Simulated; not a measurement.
## Sensitivity of a calculation on Cs₂SbAuCl₆ (P1, 10 atoms in the cell) to its settings

```yaml
crystal:
  lattice:
    - [0.00000, 5.41087, 5.41087]
    - [5.41087, 0.00000, 5.41087]
    - [5.41087, 5.41087, 0.00000]
  atoms:
    - { symbol: Cs, position: [0.74980, 0.75352, 0.74872] }
    - { symbol: Cs, position: [0.24979, 0.24783, 0.25321] }
    - { symbol: Sb, position: [0.00073, 0.00216, 0.00258] }
    - { symbol: Au, position: [0.49810, 0.50108, 0.50200] }
    - { symbol: Cl, position: [0.75354, 0.25123, 0.24163] }
    - { symbol: Cl, position: [0.25050, 0.74565, 0.75522] }
    - { symbol: Cl, position: [0.24569, 0.75606, 0.24289] }
    - { symbol: Cl, position: [0.75172, 0.24349, 0.75561] }
    - { symbol: Cl, position: [0.24910, 0.24414, 0.75273] }
    - { symbol: Cl, position: [0.75103, 0.75483, 0.24541] }
```

Base run A: the program with PBEsol, default PAW files made with PBE, self-consistent single point.

Its settings: basis.ecutwfc = 420 eV; kpoints.mp_grid.grid = 2 2 2; hamiltonian.xc = pbesol; hamiltonian.pseudopotentials = {kind: paw} (the program's default PAW files); scf.occupations.method = gaussian; scf.occupations.width = 0.01 eV.

The starting cell comes from a database of computed structures (which also holds hypothetical and non-ambient phases and stackings), without a prior relaxation at this level. Its atoms were displaced at random from the sites of space group no. 225. Spin-orbit coupling is off. The program's pressure includes its estimate of the finite-basis (Pulay) stress.

ΔF is the free energy per atom less that of run A. A dash stands where there is no value to compare (another energy zero or no entropy term, no result, no spin, no clean gap, or a mesh too coarse for one). Total energies depend on the potentials, the functional and any Hubbard or dispersion term, so they are compared only between runs that share all of them.

Run A gave: pressure (GPa) -1.50; largest force (eV/Å) 0.248; gap on the mesh (eV) 0.106; k-points 8; valence electrons 94.

Runs:
- B: crystal.symmetry.detect: default → false
- C: scf.occupations.method: gaussian → tetrahedron; scf.occupations.width: 0.01 eV → default
- D: kpoints.mp_grid.grid: 2 2 2 → 7 7 7
- E: hamiltonian.xc: pbesol → hse06; kpoints.mp_grid.shift: default → 0.5 0.5 0.5 [HSE06]
- F: 1 x 2 x 1 supercell, mesh divided to match; kpoints.mp_grid.grid: 2 2 2 → 2 1 2
- G: scf.mixing.preconditioner: default (the program chose Resta) → resta; scf.mixing.eps_inf: default → 5
- H: scf.mixing.algorithm: default (the program chose MSR1) → anderson; scf.mixing.beta: default → 0.5
- I: scf.mixing.algorithm: default (the program chose MSR1) → broyden; scf.mixing.ndim: default → 20

### Question
What does run E change against A?

### Answer
The pressure goes from -1.50 to -0.48 GPa, the largest force goes from 0.248 to 0.262 eV/Å and the gap on the mesh goes from 0.106 to 2.432 eV. The functional and the mesh change together: the shifted mesh leaves out the zone-boundary points where run A has both band edges, so the rise of the gap isn't the effect of HSE06 alone.

### Question
What does run D change against A?

### Answer
The free energy falls by 26.0 meV/atom, the pressure goes from -1.50 to -1.84 GPa, the largest force goes from 0.248 to 0.275 eV/Å and the gap on the mesh goes from 0.106 to 0.304 eV. The larger gap isn't the better converged one: a Γ-centred mesh with odd divisions leaves out the zone-boundary points where run A has both band edges.

| run | ΔF (meV/atom) | pressure (GPa) | largest force (eV/Å) | gap on the mesh (eV) | k-points | valence electrons |
|---|---|---|---|---|---|---|
| A | 0.00 | -1.50 | 0.248 | 0.106 | 8 | 94 |
| B | 0.00 | -1.50 | 0.248 | 0.106 | 8 | 94 |
| C | 0.00 | -1.50 | 0.248 | 0.106 | 8 | 94 |
| D | -26.0 | -1.84 | 0.275 | 0.304 | 172 | 94 |
| E | – | -0.48 | 0.262 | 2.432 | 4 | 94 |
| F | 0.00 | -1.50 | 0.248 | 0.106 | 4 | 188 |
| G | 0.00 | -1.50 | 0.248 | 0.106 | 8 | 94 |
| H | 0.00 | -1.50 | 0.248 | 0.106 | 8 | 94 |
| I | 0.00 | -1.50 | 0.248 | 0.106 | 8 | 94 |

Keys are those of the program.
